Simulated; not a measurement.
Start of a relaxation of fcc Pb (0 0 1) on diamond (0 0 1) (film strained to the substrate, started from cuts of the bulks and a machine-learned relaxation; slabs C32 and Pb4, which can lie off the formulas), prepared with a machine-learned potential:

```
CELL_PARAMETERS angstrom
      3.57155     0.00000     0.00876
      0.00000     3.57155     0.01190
      0.35910     1.57168    24.97627
ATOMIC_POSITIONS crystal
  C  0.00012 0.97977 0.07467
  C  0.49844 0.47795 0.07465
  C  0.34888 0.14688 0.04443
  C  0.65640 0.83956 0.04427
  C  0.49096 0.94549 0.14611
  C  0.99068 0.44463 0.14807
  C  0.75711 0.22358 0.11149
  C  0.23304 0.69948 0.11149
  C  0.98190 0.91183 0.21896
  C  0.48193 0.41184 0.21896
  C  0.23775 0.17694 0.18310
  C  0.73496 0.67974 0.18310
  C  0.47309 0.87870 0.29045
  C  0.97318 0.37858 0.29050
  C  0.72774 0.14542 0.25473
  C  0.22725 0.64493 0.25473
  C  0.96417 0.84511 0.36197
  C  0.46466 0.34561 0.36197
  C  0.21878 0.11191 0.32625
  C  0.71870 0.61202 0.32619
  C  0.45435 0.81324 0.43367
  C  0.95711 0.31048 0.43367
  C  0.71005 0.07862 0.39777
  C  0.21003 0.57863 0.39777
  C  0.93497 0.76622 0.50539
  C  0.45869 0.28994 0.50541
  C  0.20106 0.04435 0.47073
  C  0.70137 0.54534 0.46881
  C  0.34320 0.84209 0.57269
  C  0.03413 0.15117 0.57270
  C  0.69260 0.01076 0.54229
  C  0.19225 0.51108 0.54228
  Pb 0.03852 0.78349 0.75906
  Pb 0.65945 0.44231 0.65144
  Pb 0.96195 0.59049 0.96469
  Pb 0.51194 0.21542 0.85889
```

Method: PBE (plane waves to 420 eV, PAW). No spin–orbit coupling; the runs are not spin-polarised. Its k-point mesh 9×9×1, Fermi–Dirac width 0.05 eV.

Held fixed: cell quantities a, b, gamma; free forces relaxed under 0.04 eV/Å.

What does it relax into, and how much energy is released?

The energy falls by 0.282 eV, and the end has space group P1.

```
CELL_PARAMETERS angstrom
      3.57144    -0.00024     0.02991
     -0.00031     3.57092     0.06824
      0.50756     1.96623    24.70144
ATOMIC_POSITIONS crystal
  C  0.01232 0.03323 0.07200
  C  0.51241 0.53313 0.07200
  C  0.35124 0.22303 0.03942
  C  0.68649 0.88777 0.03942
  C  0.49778 0.98353 0.14458
  C  0.99746 0.48239 0.14627
  C  0.76703 0.26989 0.10913
  C  0.24272 0.74560 0.10913
  C  0.98312 0.93347 0.21787
  C  0.48316 0.43351 0.21787
  C  0.24153 0.20707 0.18164
  C  0.73923 0.70937 0.18164
  C  0.46865 0.88411 0.29028
  C  0.96872 0.38398 0.29035
  C  0.72635 0.15920 0.25409
  C  0.22548 0.65833 0.25409
  C  0.95379 0.83417 0.36275
  C  0.45466 0.33505 0.36275
  C  0.21149 0.10927 0.32657
  C  0.71143 0.60940 0.32650
  C  0.43861 0.78630 0.43520
  C  0.94091 0.28401 0.43520
  C  0.69702 0.05990 0.39898
  C  0.19698 0.55987 0.39898
  C  0.91312 0.72345 0.50771
  C  0.43743 0.24775 0.50771
  C  0.18236 0.00983 0.47226
  C  0.68267 0.51097 0.47057
  C  0.32898 0.77023 0.57743
  C  0.99369 0.10554 0.57742
  C  0.66783 0.96010 0.54485
  C  0.16773 0.46021 0.54485
  Pb 0.09665 0.77540 0.76049
  Pb 0.63610 0.37447 0.65429
  Pb 0.04332 0.61764 0.96256
  Pb 0.58293 0.21245 0.85650
```
